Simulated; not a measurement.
CdTe in the zinc blende type, held in plane at the (001) lattices named and relaxed along the normal. Left out are strains over 5 % and unequal in-plane strains.

Methods: PBE (plane waves to 420 eV, PAW); r2SCAN (plane waves to 500 eV, PAW); PBE with spin-orbit coupling (plane waves to 420 eV, PAW); HSE06 (plane waves to 420 eV, PAW); HSE06 with spin-orbit coupling (plane waves to 420 eV, PAW). Geometries and values that name no level are of the first. Values not marked SOC have no spin–orbit coupling. HSE06 ran on meshes of its own (5×5×3, 4×4×3); its edges and gaps are taken over the mesh and over extra points off it, mostly where PBE has its edges.

| in-plane lattice of | in-plane strain (%) | strain along the normal (%) |
|---|---|---|
| CdSe +2 % | -4.490 | 5.66 |
| MgTe -2 % | -3.590 | 4.55 |
| CdTe -3 % | -2.990 | 3.80 |
| InSb -3 % | -2.640 | 3.36 |
| MgTe -1 % | -2.610 | 3.32 |
| CdTe -2 % | -1.990 | withheld |
| InSb -2 % | -1.640 | 2.13 |
| MgTe | -1.630 | 2.11 |
| CdTe -1 % | -0.9900 | 1.28 |
| InSb -1 % | -0.6400 | 0.82 |
| InSb | 0.3700 | -0.44 |
| CdTe +1 % | 1.010 | -1.25 |
| MgTe +3 % | 1.330 | -1.71 |
| InSb +1 % | 1.370 | -1.77 |
| CdTe +2 % | 2.010 | -2.61 |
| InSb +2 % | 2.370 | -3.10 |
| CdTe +3 % | 3.010 | -3.95 |

Question: Fit y = a + b x to the rows shown by least squares, with x the second column and y the third, and predict the withheld row.

Answer: The fit gives a = -0.018 and b = -1.28, with a root-mean-square miss of 0.041 on the rows shown. At x = -1.990 it predicts 2.53; the run gives 2.60, a miss of -0.07.
